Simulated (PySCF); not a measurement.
PySCF 2.14.0, PBE0/def2-svp, df: B(H)(Cl)2(OMe2) (COC.ClBCl), 13 atoms. The geometry is a generated start, not checked to be a minimum at this level.

- task: energy
- method: pbe0
- basis: def2-svp
- two-electron scheme: density fitting
- mol.max_memory: 3000 MB
- mf.max_cycle: 100
- mf.conv_tol: 1e-09 (default)
- mf.grids.level: 3 (default)
- basis functions: 127
- grid points: 162784

```xyz
13

B     -0.4942     1.0739     0.9321
H     -1.1139     0.6729     1.8537
Cl     0.8194     2.2221     1.3963
Cl    -1.5520     1.6945    -0.4247
C      1.1175     0.0842    -0.8105
O      0.2866    -0.2179     0.3160
C     -0.5980    -1.2990     0.0367
H      0.5087     0.3524    -1.6771
H      1.7451     0.9279    -0.5265
H      1.7351    -0.7877    -1.0277
H     -0.0136    -2.1522    -0.3099
H     -1.3322    -1.0146    -0.7200
H     -1.1084    -1.5565     0.9617
```

With the defaults (mf.diis = true, mf.DIIS = CDIIS, mf.diis_damp = 0, mf.level_shift = 0, mf.init_guess = minao, mf.diis_space = 8) it converges in 12 Fock builds. One run each on 2 threads, 1 BLAS thread, with these changes:
- mf.diis = false
- mf.diis_space = 20
- mf.diis_damp = 0.3
- mf.DIIS = ADIIS
- mf.level_shift = 0.1 Hartree
- mf.level_shift = 1 Hartree
- mf.diis_space = 3
- mf.init_guess = mod_huckel
- mf.init_guess = sap

Problem. Which runs fail or end elsewhere than the default run?

Solution. No convergence: mf.diis = false (the run ends without SCF convergence in 100 cycles). The rest reach the solution of the defaults.

```
setting                       Fock builds             end
----------------------------  -----------  --------------
mf.diis_damp = 0.3                     11   same solution
the defaults                           12   same solution
mf.level_shift = 0.1 Hartree           12   same solution
mf.diis_space = 20                     12   same solution
mf.init_guess = mod_huckel             13   same solution
mf.DIIS = ADIIS                        14   same solution
mf.diis_space = 3                      15   same solution
mf.init_guess = sap                    18   same solution
mf.level_shift = 1 Hartree             26   same solution
mf.diis = false                       101  no convergence
```
